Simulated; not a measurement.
Seebeck coefficient (μV/K, mean over directions) of n-type C$_{3}$N$_{4}$ (P-6m2, flat heptazine sheets stacked directly above one another) against carrier density, PBEsol+D3BJ, rigid bands. Computed gap 0.70 eV; densities at which minority carriers matter at this gap, or further valleys turn the trend, are left out. Conductivity mass 1.34 mₑ (harmonic mean over directions), N_c = 1.2e20 cm⁻³ at 300 K.

```csv
electron density,300 K,500 K
3e18 cm⁻³,___,-591
1e19 cm⁻³,-440,___
3e19 cm⁻³,-347,-393
1e20 cm⁻³,-245,-289
3e20 cm⁻³,-155,___
1e21 cm⁻³,-64,-96
```

Task: Fill in the missing entries.

Result: 
- 3e18 cm⁻³, 300 K: -544
- 1e19 cm⁻³, 500 K: -487
- 3e20 cm⁻³, 500 K: -196

Rigid bands with a gap fixed in temperature, one relaxation time for all states, no polarons or phonon drag, and whether or not such doping can be reached. Spin-orbit coupling is left out. Geometry: cell and atoms relaxed with PBEsol+D3(BJ) within this symmetry, which keeps the sheets flat; heptazine sheets tend to buckle, which changes the bands and widens the gap.

Computed structure with no diffraction record at hand here (it may be known, metastable or hypothetical): C3N4 (P-6m2). PBEsol with a dispersion correction tends to overbind, so the cell can be several per cent short, in bad cases over ten, which usually narrows a gap: C3N4 (P-6m2).
